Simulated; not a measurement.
H2O on the (0001) surface of alpha quartz (every outer O closed by H; a constructed slab, bottom: O), one in a cell of 22 Å², energies for each. Energies are against H2O(g), without zero-point or thermal terms; each row is named by its start (#2, #3: further inequivalent places of a kind).

Host crystal: alpha quartz, with a band gap (PBE, scalar-relativistic without spin-orbit coupling).

The numbers are results of PBE with D3(BJ) dispersion (plane waves to 420 eV, PAW), not measurements.

Model: 24-atom slab, 9.4 Å thick at the start with caps and adatoms under the adsorbate (thin: gaps and levels are the slab's own), 5x5x1 mesh, Fermi-Dirac 0.01 eV, dipole correction, 10 atoms held, the rest relaxed; each run with such symmetry as its start has; no spin, no spin-orbit, no U.

A negative adsorption energy means that the adsorbate is more stable on the surface than in its reference. Starts that drift may end in the same place. Heights count from the host atoms within 0.3 Å of the top one.

```json
[
 {"starting site": "top H", "E_ads (eV)": "-0.64", "height (Å)": "1.13", "nearest host atom (Å)": "H 1.58", "bonded to": "none within bonding distance", "change of the vacuum step (eV)": "-0.67", "lateral drift (Å)": "0.7"},
 {"starting site": "top O", "E_ads (eV)": "-0.64", "height (Å)": "1.13", "nearest host atom (Å)": "H 1.58", "bonded to": "none within bonding distance", "change of the vacuum step (eV)": "-0.64", "lateral drift (Å)": "1.6"},
 {"starting site": "top H #2", "E_ads (eV)": "-0.42", "height (Å)": "1.38", "nearest host atom (Å)": "H 1.64", "bonded to": "none within bonding distance", "change of the vacuum step (eV)": "-0.84", "lateral drift (Å)": "0.3"}
]
```
